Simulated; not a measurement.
A double-walled tube, (5,5) carbon inside (10,10) carbon, off equilibrium:

```xyz
60
Lattice="25.0000 0.0000 0.0000 0.0000 25.0000 0.0000 0.0000 0.0000 2.4660" Properties=species:S:1:pos:R:3 pbc="T T T"
C     15.8247    13.2067     1.2330
C     15.6051    13.8825     2.4660
C     14.7743    15.0259     2.4660
C     14.1995    15.4436     1.2330
C     12.8553    15.8803     1.2330
C     12.1447    15.8803     2.4660
C     10.8005    15.4436     2.4660
C     10.2257    15.0259     1.2330
C      9.3949    13.8825     1.2330
C      9.1753    13.2067     2.4660
C      9.1753    11.7933     2.4660
C      9.3949    11.1175     1.2330
C     10.2257     9.9741     1.2330
C     10.8005     9.5564     2.4660
C     12.1447     9.1197     2.4660
C     12.8553     9.1197     1.2330
C     14.1995     9.5564     1.2330
C     14.7743     9.9741     2.4660
C     15.6051    11.1175     2.4660
C     15.8247    11.7933     1.2330
C     19.2606    13.2106     1.2330
C     19.1493    13.9134     2.4660
C     18.7102    15.2650     2.4660
C     18.3871    15.8989     1.2330
C     17.5518    17.0487     1.2330
C     17.0487    17.5518     2.4660
C     15.8989    18.3871     2.4660
C     15.2650    18.7102     1.2330
C     13.9134    19.1493     1.2330
C     13.2106    19.2606     2.4660
C     11.7894    19.2606     2.4660
C     11.0866    19.1493     1.2330
C      9.7350    18.7102     1.2330
C      9.1011    18.3871     2.4660
C      7.9513    17.5518     2.4660
C      7.4482    17.0487     1.2330
C      6.6129    15.8989     1.2330
C      6.2898    15.2650     2.4660
C      5.8507    13.9134     2.4660
C      5.7394    13.2106     1.2330
C      5.7394    11.7894     1.2330
C      5.8507    11.0866     2.4660
C      6.2898     9.7350     2.4660
C      6.6129     9.1011     1.2330
C      7.4482     7.9513     1.2330
C      7.9513     7.4482     2.4660
C      9.1011     6.6129     2.4660
C      9.7350     6.2898     1.2330
C     11.0866     5.8507     1.2330
C     11.7894     5.7394     2.4660
C     13.2106     5.7394     2.4660
C     13.9134     5.8507     1.2330
C     15.2650     6.2898     1.2330
C     15.8989     6.6129     2.4660
C     17.0487     7.4482     2.4660
C     17.5518     7.9513     1.2330
C     18.3871     9.1011     1.2330
C     18.7102     9.7350     2.4660
C     19.1493    11.0866     2.4660
C     19.2606    11.7894     1.2330
```

Level of theory: PBE+D3(BJ) (plane waves to 420 eV, PAW). Mesh 1×1×30. No spin polarisation. Isolated but for its images some 11 Å away. An idealised model. Both tubes are armchair and share nearly the same natural period, so they fit one cell with hardly any strain. Fermi–Dirac width 0.05 eV.

**Question.** What forces act on the atoms (eV/Å, in the order given)?

**Answer.** 
```csv
atom,Fx,Fy,Fz
C1,0.156,0.115,0.000
C2,0.221,0.005,0.000
C3,0.073,0.209,0.000
C4,0.157,0.113,0.000
C5,-0.061,0.183,0.000
C6,0.064,0.212,0.000
C7,-0.176,0.134,0.000
C8,-0.059,0.184,0.000
C9,-0.193,-0.001,0.000
C10,-0.182,0.126,0.000
C11,-0.182,-0.126,0.000
C12,-0.193,0.001,0.000
C13,-0.059,-0.184,0.000
C14,-0.176,-0.134,0.000
C15,0.064,-0.212,0.000
C16,-0.061,-0.183,0.000
C17,0.157,-0.113,0.000
C18,0.073,-0.209,0.000
C19,0.221,-0.005,0.000
C20,0.156,-0.115,0.000
C21,0.028,0.018,0.000
C22,0.041,-0.007,0.000
C23,0.018,0.007,0.000
C24,0.010,0.001,0.000
C25,0.004,0.009,0.000
C26,0.013,0.015,0.000
C27,0.006,0.041,0.000
C28,0.026,0.021,0.000
C29,-0.009,0.032,0.000
C30,0.019,0.037,0.000
C31,-0.002,0.019,0.000
C32,0.002,0.010,0.000
C33,-0.007,0.006,0.000
C34,-0.010,0.016,0.000
C35,-0.037,0.018,0.000
C36,-0.012,0.031,0.000
C37,-0.033,0.002,0.000
C38,-0.029,0.030,0.000
C39,-0.019,0.004,0.000
C40,-0.008,0.005,0.000
C41,-0.008,-0.005,0.000
C42,-0.019,-0.004,0.000
C43,-0.029,-0.030,0.000
C44,-0.033,-0.002,0.000
C45,-0.012,-0.031,0.000
C46,-0.037,-0.018,0.000
C47,-0.010,-0.016,0.000
C48,-0.007,-0.006,0.000
C49,0.002,-0.010,0.000
C50,-0.002,-0.019,0.000
C51,0.019,-0.037,0.000
C52,-0.009,-0.032,0.000
C53,0.026,-0.021,0.000
C54,0.006,-0.041,0.000
C55,0.013,-0.015,0.000
C56,0.004,-0.009,0.000
C57,0.010,-0.001,0.000
C58,0.018,-0.007,0.000
C59,0.041,0.007,0.000
C60,0.028,-0.018,0.000
```
